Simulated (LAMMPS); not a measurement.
System: a straight 1/2<110> 60° mixed dislocation in Si (diamond structure), in a cylinder of radius 90 Å (4886 atoms, line period 3.84 Å) whose rim holds the anisotropic elastic field, started compact, atoms shaken at the start, in the glide set.

Model: classical force field (static), pair style sw, file Si.sw (LAMMPS).

Burgers vector length 3.840 Å; C11, C12, C44 = 151, 76, 56 GPa.

```yaml
energy factor K of E = K b²/(4π) ln(r/b) + E_core, from anisotropic elasticity: 62.6 GPa
core_energy_at_radius_b: 0.47 eV/Å
shear_stress_of_a_first_short_jump_of_the_core: about 2900 MPa
cost: around 60 core-seconds (rough)
```

Potential: file Si.sw of the LAMMPS distribution; its header cites Stillinger and Weber,  Phys Rev B, 31, 5262, (1985).

Caution: a held rim pushes back on a moving core: stresses under about 20 MPa are upper bounds. Caution: potentials that reach first neighbours alone give the stacking fault next to no energy, so partial spacings and core energies hang on the start. Caution: a line period of one Burgers vector keeps the cores from the reconstructions that double the period.

| r (Å) | energy within r (eV/Å) |
|---|---|
| 3.000 | 0.2909 |
| 3.430 | 0.3991 |
| 3.930 | 0.5012 |
| 4.490 | 0.5790 |
| 5.140 | 0.5962 |
| 5.870 | 0.6522 |
| 6.720 | 0.7420 |
| 7.690 | 0.8071 |
| 8.790 | 0.8419 |
| 10.06 | 0.9237 |
| 11.50 | 0.9794 |
| 13.16 | 1.04 |
| 15.05 | 1.09 |
| 17.21 | 1.16 |
| 19.69 | 1.22 |
| 22.52 | 1.28 |
| 25.76 | 1.34 |
| 29.47 | 1.40 |
| 33.71 | 1.47 |
| 38.55 | 1.53 |
| 44.10 | 1.59 |
| 50.44 | 1.65 |
| 57.70 | 1.71 |
| 66.00 | 1.77 |
